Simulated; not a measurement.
This concerns the energy of the reaction as written. Reaction: 8 TiBiNO2 (Pma2) → cell A. A negative value means that the right-hand side lies lower.

Cell A: a cell of 40 sites of TiBiNO2 (Pma2) with composition Ti8Bi8N8O16, with 0 sites empty, 16 held by another element and 0 atoms off the sites; the host is a cell whose start was taken from, or built on, an entry of a structure database, and that this text hasn't matched to a measured one; spin state with PBE: run without spin, k-point mesh 3×3×3.
```yaml
crystal:
  lattice:
    - [7.70602, 0.02683, 0.00000]
    - [0.02683, 7.70602, 0.00000]
    - [0.00000, 0.00000, 9.76901]
  atoms:
    - { symbol: Ti, position: [0.25000, 0.25000, 0.30282] }
    - { symbol: Bi, position: [0.00000, 0.00000, 0.08477] }
    - { symbol: O, position: [0.00000, 0.25000, 0.23629] }
    - { symbol: O, position: [0.25000, 0.00000, 0.23629] }
    - { symbol: N, position: [0.25000, 0.25000, 0.48493] }
    - { symbol: Ti, position: [0.25000, 0.25000, 0.80282] }
    - { symbol: Bi, position: [0.00000, 0.00000, 0.58477] }
    - { symbol: O, position: [0.00000, 0.25000, 0.73629] }
    - { symbol: O, position: [0.25000, 0.00000, 0.73629] }
    - { symbol: N, position: [0.25000, 0.25000, 0.98493] }
    - { symbol: Ti, position: [0.25000, 0.75000, 0.30282] }
    - { symbol: Bi, position: [0.00000, 0.50000, 0.08477] }
    - { symbol: O, position: [0.00000, 0.75000, 0.23629] }
    - { symbol: O, position: [0.25000, 0.50000, 0.23629] }
    - { symbol: N, position: [0.25000, 0.75000, 0.48493] }
    - { symbol: Ti, position: [0.25000, 0.75000, 0.80282] }
    - { symbol: Bi, position: [0.00000, 0.50000, 0.58477] }
    - { symbol: O, position: [0.00000, 0.75000, 0.73629] }
    - { symbol: O, position: [0.25000, 0.50000, 0.73629] }
    - { symbol: N, position: [0.25000, 0.75000, 0.98493] }
    - { symbol: Ti, position: [0.75000, 0.25000, 0.30282] }
    - { symbol: Bi, position: [0.50000, 0.00000, 0.08477] }
    - { symbol: O, position: [0.50000, 0.25000, 0.23629] }
    - { symbol: O, position: [0.75000, 0.00000, 0.23629] }
    - { symbol: N, position: [0.75000, 0.25000, 0.48493] }
    - { symbol: Ti, position: [0.75000, 0.25000, 0.80282] }
    - { symbol: Bi, position: [0.50000, 0.00000, 0.58477] }
    - { symbol: O, position: [0.50000, 0.25000, 0.73629] }
    - { symbol: O, position: [0.75000, 0.00000, 0.73629] }
    - { symbol: N, position: [0.75000, 0.25000, 0.98493] }
    - { symbol: Ti, position: [0.75000, 0.75000, 0.30282] }
    - { symbol: Bi, position: [0.50000, 0.50000, 0.08477] }
    - { symbol: O, position: [0.50000, 0.75000, 0.23629] }
    - { symbol: O, position: [0.75000, 0.50000, 0.23629] }
    - { symbol: N, position: [0.75000, 0.75000, 0.48493] }
    - { symbol: Ti, position: [0.75000, 0.75000, 0.80282] }
    - { symbol: Bi, position: [0.50000, 0.50000, 0.58477] }
    - { symbol: O, position: [0.50000, 0.75000, 0.73629] }
    - { symbol: O, position: [0.75000, 0.50000, 0.73629] }
    - { symbol: N, position: [0.75000, 0.75000, 0.98493] }
```

Reference: TiBiNO2 (Pma2), 40 atoms in the cell, the relaxed perfect crystal repeated, atoms not moved again; this is a cell whose start was taken from, or built on, an entry of a structure database, and that this text hasn't matched to a measured one; spin state with PBE: run without spin, k-point mesh 3×3×3 on the run's own vectors.

All numbers come from an electronic-structure code, plane waves with PAW, the program's default PAW set, cutoff 420 eV, 500 eV for r2SCAN. The structures are at rest with PBE, within the held lattices; other levels are single points on them. HSE06 runs on coarser k-point meshes, mended by the PBE difference between the two meshes. Neutral cells; Fermi-Dirac smearing of at most 0.05 eV in the solids, energies taken to zero width. The lattices are those relaxed with PBE, so at other levels the solids can be strained, which adds to the spread. Larger cells are relaxed from a start prepared with the learned potential CHGNet, on a coarser mesh till forces fall under 0.03 eV/Å, which some starts already meet. A dispersion term (D3(BJ), or D4 for r2SCAN) was computed beside these levels and is taken off wherever the name lacks it. Nuclei at rest; no vibrational terms. The structures are the rest points that the relaxations reached, not proven lowest. Spin-orbit coupling is left out. No correction for cell size. Cell A has symmetry Cmm2 within 0.02 Å and got no random move, so less symmetric positions, which may lie lower, weren't tried.

Question: Estimate the value that PBE returns for this input.

Answer: 4.48 eV, for 8 TiBiNO2 (Pma2) → cell A.

Question: List the value at the remaining levels and say how far they part.

Answer: 
```tsv
Level	value (eV)	less PBE
r2SCAN	5.13	0.65
HSE06	5.99	1.51
```

The levels shown span 1.51 eV, from PBE (4.48) to HSE06 (5.99).
